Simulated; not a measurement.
A frame of ab initio MD of a melt of Si48N76 on silicon (001) on one leg of its quench (3000 K at the leg's start), 840 fs into this leg, kinetic temperature 3078 K, at a set volume with crystal atoms held. The leg lasts 0.8 ps and starts with fresh velocities, so the frame isn't in equilibrium. It is a model cell: composition and starting density were chosen by hand.

```xyz
188
Lattice="10.9400 0.0000 0.0000 0.0000 10.9400 0.0000 0.0000 0.0000 23.7739" Properties=species:S:1:pos:R:3 pbc="T T T"
Si     1.3670     4.1020     0.3000
Si     4.1020     1.3670     0.3000
Si     1.3670     9.5720     0.3000
Si     4.1020     6.8370     0.3000
Si     6.8370     4.1020     0.3000
Si     9.5720     1.3670     0.3000
Si     6.8370     9.5720     0.3000
Si     9.5720     6.8370     0.3000
Si     0.0000     0.0000     1.6670
Si     2.7350     2.7350     1.6670
Si     0.0000     5.4700     1.6670
Si     2.7350     8.2050     1.6670
Si     5.4700     0.0000     1.6670
Si     8.2050     2.7350     1.6670
Si     5.4700     5.4700     1.6670
Si     8.2050     8.2050     1.6670
Si     1.3670     1.3670     3.0350
Si     4.1020     4.1020     3.0350
Si     1.3670     6.8370     3.0350
Si     4.1020     9.5720     3.0350
Si     6.8370     1.3670     3.0350
Si     9.5720     4.1020     3.0350
Si     6.8370     6.8370     3.0350
Si     9.5720     9.5720     3.0350
Si     0.0000     2.7350     4.4020
Si     2.7350     0.0000     4.4020
Si     0.0000     8.2050     4.4020
Si     2.7350     5.4700     4.4020
Si     5.4700     2.7350     4.4020
Si     8.2050     0.0000     4.4020
Si     5.4700     8.2050     4.4020
Si     8.2050     5.4700     4.4020
Si     1.3670     4.1020     5.7700
Si     4.1020     1.3670     5.7700
Si     1.3670     9.5720     5.7700
Si     4.1020     6.8370     5.7700
Si     6.8370     4.1020     5.7700
Si     9.5720     1.3670     5.7700
Si     6.8370     9.5720     5.7700
Si     9.5720     6.8370     5.7700
Si     0.0000     0.0000     7.1380
Si     2.7350     2.7350     7.1380
Si     0.0000     5.4700     7.1380
Si     2.7350     8.2050     7.1380
Si     5.4700     0.0000     7.1380
Si     8.2050     2.7350     7.1380
Si     5.4700     5.4700     7.1380
Si     8.2050     8.2050     7.1380
Si     1.3670     1.3670     8.5050
Si     4.1020     4.1020     8.5050
Si     1.3670     6.8370     8.5050
Si     4.1020     9.5720     8.5050
Si     6.8370     1.3670     8.5050
Si     9.5720     4.1020     8.5050
Si     6.8370     6.8370     8.5050
Si     9.5720     9.5720     8.5050
Si     0.0000     2.7350     9.8720
Si     2.7350     0.0000     9.8720
Si     0.0000     8.2050     9.8720
Si     2.7350     5.4700     9.8720
Si     5.4700     2.7350     9.8720
Si     8.2050     0.0000     9.8720
Si     5.4700     8.2050     9.8720
Si     8.2050     5.4700     9.8720
Si     6.5574     6.8270    12.7176
Si     5.6243     7.1850    22.4674
Si     6.1214    11.0625    20.8151
Si    10.6202     3.5600    19.1946
Si     1.1274     2.1220    22.0703
Si     4.8570     1.7497    14.8996
Si     0.2636    10.4501    20.3556
Si     1.2480     6.1353    14.9657
Si     2.8400    11.2474    12.5775
Si     7.0142     6.4707    17.1253
Si     8.9591     0.5750    12.4013
Si     7.9101     8.3711    20.9683
Si     2.7105     8.1616    21.4060
Si     9.4443     8.1357    12.7789
Si     8.2889     1.6088    18.5255
Si    -0.3509     8.5027    15.5801
Si     5.8221     4.1646    15.4024
Si     4.3458     9.4619    18.9226
Si     9.6346     9.6225    22.5754
Si     4.5169     5.4193    11.6937
Si     5.6726     0.3780    11.9994
Si     3.0797     3.7754    14.1473
Si     4.4386     8.6583    13.0063
Si     0.2475     7.5723    21.8068
Si    10.1653     6.1605    17.4568
Si     8.6776    11.7251    21.8840
Si     6.0138     2.7537    22.3369
Si     8.3547     2.5626    14.3890
Si    10.0152     6.4185    11.1324
Si    -0.4124     1.2819    15.4447
Si     1.3748    10.1882    16.8938
Si     4.5796     6.2730    14.4807
Si     0.8808     5.0398    21.8117
Si     0.7865     2.6879    13.1572
Si     6.7812     9.2559    11.0136
Si     2.3877     8.8230    14.4192
Si     9.6504     9.8178    18.6385
Si     8.6477     5.1702    21.9408
Si    10.0855     4.2267    12.6777
Si    11.0167     3.9724    15.2981
Si     3.1839    11.4191    21.5370
Si     7.1332     4.5861    11.6216
Si     5.8408     7.5246    19.4992
Si     8.0036     7.4641    15.6538
Si     7.3123     9.7694    18.6840
Si     4.2690    10.6046    16.8126
Si    11.2556    10.6198    11.8744
Si     1.3957     4.2270    11.1459
N      6.9113     9.1578    14.3886
N      9.7877    10.7584    21.2107
N      9.1912     8.0136    14.5579
N     11.1705     2.5805    23.5470
N      9.4964     3.3760    15.6172
N      4.1441     7.8351    14.4805
N      5.7812     8.3338    -0.1338
N      5.4644     4.1771    10.9801
N      8.6647     5.3778     0.3812
N      5.0734     0.9714    10.6677
N      5.8980     9.2583    18.5675
N      1.2978     2.7766    14.8293
N      4.7065     4.8201    13.5284
N      5.1170     3.3590    19.1940
N      1.4376     0.7027    21.2461
N      5.5757     2.2641    24.0480
N      9.2207     8.0604    22.2784
N      1.0922     8.6378    20.7040
N      2.2227     3.4947    12.4650
N      7.7165     9.9348    14.3065
N      2.9428     5.7715    14.8164
N      9.8477     2.1562    18.4984
N      8.4194     8.7416    19.4309
N      2.8900     1.8358    22.6706
N      8.5017     3.3966    12.6926
N      0.0265     5.2942    14.0146
N      7.3315     1.0370    12.4032
N     10.8703     5.0555    11.2743
N      2.9633     9.1496    12.6411
N      8.6209     6.2465    16.7047
N      5.6384     9.5888    12.2443
N      9.6600     1.2686    14.1157
N      6.4812     7.2667    21.0762
N     10.4821     5.0728    18.6646
N     10.1797     7.9800    17.3129
N      6.8389     1.3399    21.8190
N      2.8127     4.8814    17.6681
N      1.5854    13.1166    18.9580
N      3.9822     3.1364    15.4788
N      4.0153     6.4497    22.4717
N      1.5991     6.7399    21.6672
N      4.3392     1.1985    13.1424
N      0.7099     9.9130    10.4704
N      7.1673    11.5647    19.5279
N     10.2782     5.9996    21.9707
N      8.1387     2.9305    20.3739
N      3.4114     4.7577    18.4927
N      0.7301     3.4377    20.8377
N      6.8460     2.9380    14.6401
N      2.3630     1.5476    18.5979
N      3.0878     9.6697    22.7337
N      4.3222    10.9341    20.2151
N      1.2342     0.9299    12.6822
N     11.0247     9.0282    23.2480
N     11.2464     9.9295    15.3496
N      7.8456     7.8081    11.9992
N      4.4818     2.8170    19.8054
N     11.6196     5.2169    16.5174
N      0.8567     7.6526    14.4436
N     -2.5039    10.7148    23.3494
N      6.5644     3.4865    17.0766
N      6.7041     9.6507    21.3787
N      8.6296    10.7422    17.8388
N      6.3750     4.3336    22.2788
N      6.1268     5.9160    15.6364
N      5.1119    11.2904    15.7728
N      6.2385     6.0347    18.8459
N      1.4742     7.8935    18.3359
N      1.9864     6.8850    18.0901
N      2.8190    10.0742    15.7872
N      4.0063     8.2494    19.9093
N     10.0606     1.7431    11.0993
N      6.3038     2.3434    17.2657
N      8.8833     3.5897    20.9693
N      5.0713     7.0480    11.3631
N      9.6908    10.0715    12.1843
```

Level of theory: PBE, scalar-relativistic without spin-orbit coupling (plane waves to 420 eV, PAW). Sampling: the zone centre alone; Fermi-Dirac width 0.1 eV; no spin polarisation. One k-point is coarse where levels lie close to the Fermi energy, as here: forces can move by some tenths of an eV/Å on a denser mesh.

Question: Predict the force on each atom.

Answer: 
| atom | Fx | Fy | Fz |
|---|---|---|---|
| Si1 | -1.91 | -1.44 | -0.79 |
| Si2 | -1.49 | 2.25 | -0.16 |
| Si3 | 4.34 | 1.04 | 0.28 |
| Si4 | -0.68 | 0.85 | 3.67 |
| Si5 | 0.44 | 1.74 | 1.19 |
| Si6 | 1.24 | 1.26 | -0.81 |
| Si7 | 1.44 | 1.07 | 0.00 |
| Si8 | -0.87 | -0.01 | -0.79 |
| Si9 | 0.49 | 0.78 | 0.36 |
| Si10 | 0.17 | 0.29 | 0.85 |
| Si11 | 0.65 | 0.00 | 0.23 |
| Si12 | -0.52 | -0.17 | -0.10 |
| Si13 | -0.03 | -0.44 | 0.02 |
| Si14 | -0.03 | -0.18 | -0.22 |
| Si15 | -0.05 | -0.20 | 0.23 |
| Si16 | 0.18 | 0.63 | 0.76 |
| Si17 | -0.23 | 0.24 | -0.12 |
| Si18 | -0.06 | -0.13 | -0.11 |
| Si19 | 0.12 | -0.04 | 0.00 |
| Si20 | 0.20 | -0.17 | -0.19 |
| Si21 | -0.03 | 0.06 | -0.21 |
| Si22 | -0.02 | -0.06 | -0.17 |
| Si23 | 0.12 | 0.03 | -0.21 |
| Si24 | 0.04 | -0.32 | -0.14 |
| Si25 | 0.04 | 0.10 | 0.15 |
| Si26 | -0.04 | -0.01 | 0.05 |
| Si27 | 0.10 | 0.06 | 0.12 |
| Si28 | -0.05 | -0.02 | 0.17 |
| Si29 | 0.03 | 0.05 | 0.14 |
| Si30 | 0.00 | 0.05 | 0.10 |
| Si31 | -0.07 | -0.01 | 0.09 |
| Si32 | -0.09 | -0.07 | 0.04 |
| Si33 | 0.08 | -0.07 | -0.09 |
| Si34 | -0.06 | 0.02 | -0.08 |
| Si35 | -0.04 | -0.01 | -0.05 |
| Si36 | 0.01 | 0.00 | -0.05 |
| Si37 | 0.01 | -0.06 | -0.05 |
| Si38 | 0.02 | 0.09 | -0.07 |
| Si39 | 0.07 | -0.12 | -0.07 |
| Si40 | 0.08 | 0.10 | -0.02 |
| Si41 | 0.12 | -0.11 | 0.00 |
| Si42 | -0.19 | 0.17 | 0.02 |
| Si43 | -0.07 | -0.15 | 0.13 |
| Si44 | 0.02 | -0.07 | -0.01 |
| Si45 | 0.02 | 0.05 | 0.16 |
| Si46 | 0.16 | -0.04 | -0.09 |
| Si47 | 0.17 | -0.17 | 0.07 |
| Si48 | -0.21 | 0.11 | 0.02 |
| Si49 | 0.27 | 0.15 | -0.14 |
| Si50 | -0.53 | -0.55 | -0.38 |
| Si51 | 0.51 | 0.69 | 0.12 |
| Si52 | -0.55 | -0.19 | 0.35 |
| Si53 | 0.50 | 0.47 | 0.39 |
| Si54 | -0.18 | -0.24 | -0.06 |
| Si55 | -0.17 | -0.10 | -0.04 |
| Si56 | 0.14 | -0.33 | 0.05 |
| Si57 | -0.47 | -1.80 | 1.01 |
| Si58 | -0.65 | -0.36 | 1.98 |
| Si59 | 0.58 | 2.14 | -0.30 |
| Si60 | 1.04 | -0.10 | -0.10 |
| Si61 | -1.45 | -1.68 | 1.62 |
| Si62 | -0.28 | -0.14 | 0.39 |
| Si63 | -2.67 | -4.23 | -2.32 |
| Si64 | 1.08 | 0.57 | -0.94 |
| Si65 | 1.03 | -0.48 | -1.83 |
| Si66 | -0.89 | 0.00 | -1.51 |
| Si67 | -1.22 | 1.32 | -1.50 |
| Si68 | 0.39 | -1.16 | 1.49 |
| Si69 | 0.08 | 2.25 | 1.12 |
| Si70 | 0.57 | -1.26 | -2.30 |
| Si71 | 3.53 | -1.39 | 0.27 |
| Si72 | 1.09 | -3.09 | 0.75 |
| Si73 | 2.33 | -0.12 | -1.77 |
| Si74 | -5.34 | -3.27 | 5.67 |
| Si75 | -1.24 | 5.08 | 0.91 |
| Si76 | -2.35 | 0.51 | 3.79 |
| Si77 | 0.93 | 0.40 | -0.63 |
| Si78 | -1.68 | 0.35 | -0.35 |
| Si79 | -0.83 | -3.82 | 1.02 |
| Si80 | -1.77 | -4.44 | 0.44 |
| Si81 | 0.30 | -1.06 | -1.58 |
| Si82 | -3.19 | 5.85 | 1.41 |
| Si83 | -0.71 | 2.27 | 1.83 |
| Si84 | -1.01 | -0.99 | -0.08 |
| Si85 | 1.88 | 2.39 | 5.22 |
| Si86 | -1.06 | 3.93 | -0.35 |
| Si87 | 3.73 | -2.25 | -0.75 |
| Si88 | -4.64 | 2.66 | 0.32 |
| Si89 | 2.05 | -0.70 | -1.75 |
| Si90 | -4.16 | 3.44 | 2.47 |
| Si91 | -0.19 | -3.67 | 1.50 |
| Si92 | 5.62 | 1.72 | -1.60 |
| Si93 | -1.93 | 4.18 | -0.70 |
| Si94 | 2.18 | 0.09 | 3.61 |
| Si95 | -0.26 | 0.26 | -2.54 |
| Si96 | -0.34 | -2.05 | 2.06 |
| Si97 | 0.45 | -0.09 | 0.31 |
| Si98 | 1.26 | -2.44 | -0.85 |
| Si99 | 5.63 | 0.18 | 2.34 |
| Si100 | 0.00 | -0.74 | 0.83 |
| Si101 | 4.72 | -4.13 | 0.25 |
| Si102 | 0.17 | 1.30 | 2.17 |
| Si103 | 0.40 | 0.32 | 1.70 |
| Si104 | -0.01 | 3.10 | 1.47 |
| Si105 | -1.43 | -3.33 | 0.52 |
| Si106 | 0.31 | -1.16 | 2.54 |
| Si107 | -2.91 | -1.34 | 0.18 |
| Si108 | 2.84 | 2.23 | -2.68 |
| Si109 | 6.45 | 7.71 | 0.69 |
| Si110 | -5.68 | -3.95 | 1.69 |
| Si111 | -0.30 | 2.21 | -0.86 |
| Si112 | 1.49 | -1.23 | -1.16 |
| N113 | 0.30 | 1.84 | 0.50 |
| N114 | 0.90 | -2.49 | 0.04 |
| N115 | 1.09 | -0.28 | -0.12 |
| N116 | 0.42 | -0.33 | -0.50 |
| N117 | -1.39 | -2.68 | -0.85 |
| N118 | -0.79 | 5.01 | -0.90 |
| N119 | -1.17 | -2.10 | -0.01 |
| N120 | 2.71 | -1.86 | -0.26 |
| N121 | -2.29 | -1.27 | -3.31 |
| N122 | -1.21 | 3.64 | -5.95 |
| N123 | -2.94 | -5.49 | -1.41 |
| N124 | -0.21 | 0.29 | 0.00 |
| N125 | 0.19 | -0.04 | -2.46 |
| N126 | 7.60 | 5.91 | -6.13 |
| N127 | -1.90 | -3.47 | -3.43 |
| N128 | 0.13 | 1.72 | -2.53 |
| N129 | -3.74 | -0.98 | -3.63 |
| N130 | -2.08 | 4.70 | -1.06 |
| N131 | 0.43 | 0.13 | 1.83 |
| N132 | -1.52 | -0.09 | 0.38 |
| N133 | -2.29 | -2.88 | -0.04 |
| N134 | 0.89 | 1.55 | 0.95 |
| N135 | 1.52 | -0.57 | -0.97 |
| N136 | 3.10 | -0.99 | 0.10 |
| N137 | 0.10 | 3.38 | -0.65 |
| N138 | -1.25 | -3.21 | -0.61 |
| N139 | -0.92 | -1.72 | -0.28 |
| N140 | 0.02 | -1.66 | 1.63 |
| N141 | -5.05 | 4.25 | 1.97 |
| N142 | -0.57 | -2.17 | -0.27 |
| N143 | -0.60 | 1.74 | 0.53 |
| N144 | -4.84 | -0.39 | -5.28 |
| N145 | 2.55 | -0.37 | -0.95 |
| N146 | -0.81 | 0.14 | 2.02 |
| N147 | 1.04 | 1.79 | -1.52 |
| N148 | -0.48 | 1.68 | 0.83 |
| N149 | -6.69 | 0.03 | -11.48 |
| N150 | -4.58 | 3.78 | 0.60 |
| N151 | 3.06 | -0.53 | -0.37 |
| N152 | 1.84 | 1.39 | -1.31 |
| N153 | 4.47 | -4.54 | 0.80 |
| N154 | -0.21 | -1.13 | 1.40 |
| N155 | 2.38 | -2.36 | -2.16 |
| N156 | -0.19 | -1.69 | -1.98 |
| N157 | 0.88 | -2.16 | -0.02 |
| N158 | -1.34 | -0.47 | -0.32 |
| N159 | 7.45 | -0.99 | 11.31 |
| N160 | -0.46 | 2.19 | 0.65 |
| N161 | -7.01 | 0.27 | 1.60 |
| N162 | 5.04 | -3.68 | -2.57 |
| N163 | -1.69 | 0.14 | -1.45 |
| N164 | 0.92 | 1.01 | 1.58 |
| N165 | 0.21 | -1.27 | 0.65 |
| N166 | 0.64 | -2.55 | -0.53 |
| N167 | 1.82 | 5.08 | 1.13 |
| N168 | -0.78 | 2.18 | -0.48 |
| N169 | -7.09 | -6.31 | 7.71 |
| N170 | -2.21 | 2.06 | -2.76 |
| N171 | 2.29 | 4.13 | 1.24 |
| N172 | -0.22 | -1.75 | 1.04 |
| N173 | -1.03 | -2.76 | -0.16 |
| N174 | 2.63 | -1.23 | 0.64 |
| N175 | -2.40 | 1.57 | -2.61 |
| N176 | 1.72 | 1.01 | 1.60 |
| N177 | -2.10 | -1.87 | -0.42 |
| N178 | 4.24 | 3.77 | -3.13 |
| N179 | 1.69 | 2.08 | -4.72 |
| N180 | 2.91 | -4.30 | -1.33 |
| N181 | -2.65 | 6.02 | 1.42 |
| N182 | -0.69 | -1.59 | 0.99 |
| N183 | -0.64 | -3.74 | 2.26 |
| N184 | -0.87 | -2.41 | 0.10 |
| N185 | 2.40 | 2.79 | 0.87 |
| N186 | 1.07 | 1.21 | 0.01 |
| N187 | 0.59 | 1.39 | 1.42 |
| N188 | 0.60 | -4.34 | 1.51 |
(forces in eV/Å)
